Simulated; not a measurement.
Polymorphs of CuI, PBEsol with spin-orbit coupling, rigid bands; geometry: cell and atoms relaxed with PBEsol.
- P6_3mc, primitive cell of 4: a = b = 4.1868 Å, c = 6.8977 Å, α = β = 90.00°, γ = 120.00°
- F-43m, primitive cell of 2: a = 4.1996 Å, b = 4.1996 Å, c = 4.1996 Å, α = 60.00°, β = 60.00°, γ = 60.00°

```json
[
 {"Space group": "P6_3mc", "volume per atom (Å³)": "26.2", "band gap": "1.05 eV", "electron conductivity mass": "0.151 mₑ", "hole conductivity mass": "0.76 mₑ", "Seebeck coefficient, n-type 1e19 cm⁻³": "-91 μV/K"},
 {"Space group": "F-43m", "volume per atom (Å³)": "26.2", "band gap": "1.00 eV", "electron conductivity mass": "[?]", "hole conductivity mass": "[?]", "Seebeck coefficient, n-type 1e19 cm⁻³": "-90 μV/K"}
]
```

Problem. Some entries are withheld; supply them.

Solution. 
- F-43m, electron conductivity mass: 0.149 mₑ
- F-43m, hole conductivity mass: 0.67 mₑ

Masses are for dilute carriers at 300 K, harmonic means over directions unless an axis is named. Seebeck coefficients are for the stated density at 300 K, with one relaxation time for all states and whether or not that doping can be reached.

Formula and space group known from diffraction (Crystallography Open Database), not checked to be the room-temperature form: CuI (P6_3mc).
